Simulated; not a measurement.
Start of a relaxation of HfN(111), Hf-ended-slab on WS2 (a run towards one local minimum of the spacing) (WS2 trigonal-prismatic (1H); facing atoms over hollows or bridges; layers strained to one cell):

```xyz
10
Lattice="3.1594 0.0000 0.0000 -1.5797 2.7361 0.0000 0.0000 0.0000 31.3690" Properties=species:S:1:pos:R:3 pbc="T T T"
S      1.5797     0.9120     9.0000
W      0.0000     1.8241    10.5700
S      1.5797     0.9120    12.1400
Hf     0.0000     1.8241    14.5400
N      0.0000     0.0000    15.8448
Hf     1.5797     0.9120    17.1496
N      0.0000     1.8241    18.4544
Hf     0.0000     0.0000    19.7592
N      1.5797     0.9120    21.0640
Hf     0.0000     1.8241    22.3688
```

All values below come from PBE+D3(BJ) (plane waves to 420 eV, PAW). Spin–orbit coupling is left out. Its k-point mesh 15×15×1, Fermi–Dirac width 0.05 eV. A dipole correction is on.

Held fixed: the whole cell; x and y of atoms 9, 10 are held; free forces relaxed under 0.012 eV/Å.

Task: What does it relax into, and how much energy is released?

Result: The energy falls by 0.478 eV, and the end has space group P3m1, which the start had and the run cannot lower; the largest move of an atom within the cell is 0.411 Å (S3).

```xyz
10
Lattice="3.1594 0.0000 0.0000 -1.5797 2.7361 0.0000 0.0000 0.0000 31.3690" Properties=species:S:1:pos:R:3 pbc="T T T"
S      1.5797     0.9120     9.2950
W      0.0000     1.8241    10.8580
S      1.5797     0.9120    12.5512
Hf     0.0000     1.8241    14.3678
N      0.0000     0.0000    15.7254
Hf     1.5797     0.9120    16.9587
N      0.0000     1.8241    18.3036
Hf     0.0000     0.0000    19.6687
N      1.5797     0.9120    20.9305
Hf     0.0000     1.8241    22.2319
```
